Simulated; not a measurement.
# Computed paths: interstitial C in bcc Mo, neutral cell

Defect: interstitial C in bcc Mo, neutral cell. All values below come from PBE, PAW (plane waves to 420 eV).

36-site cell at the relaxed PBE lattice, a 2×2×3 k-point mesh shifted by half a step, smearing 0.10 eV, spin-restricted, no finite-size correction. Static, classical nuclei. Sites that were not tried may lie lower.

Barriers: single points on a 3×3×5 k-point mesh shifted by half a step at the bands' geometries (they differ from the bands' own by up to 0.10 eV, and are uncertain by about as much).

```tsv
Route	Start site over the lowest site run (eV)	Hop (Å)	Forward barrier (eV)	Backward barrier (eV)	Neighbours at the start	Neighbours at the saddle	Saddle order	Forward, on the band's own sampling (eV)
several atoms move together, C the farthest	0.00	1.58	1.26	1.26	2 Mo at 1.95, 4 Mo at 2.19 Å	4 Mo at 1.99 Å	not checked, on a symmetry element	1.16
```

Paths come from nudged elastic bands with a climbing image.  A band can be held on a symmetry element, so unchecked saddle points there may be too high.
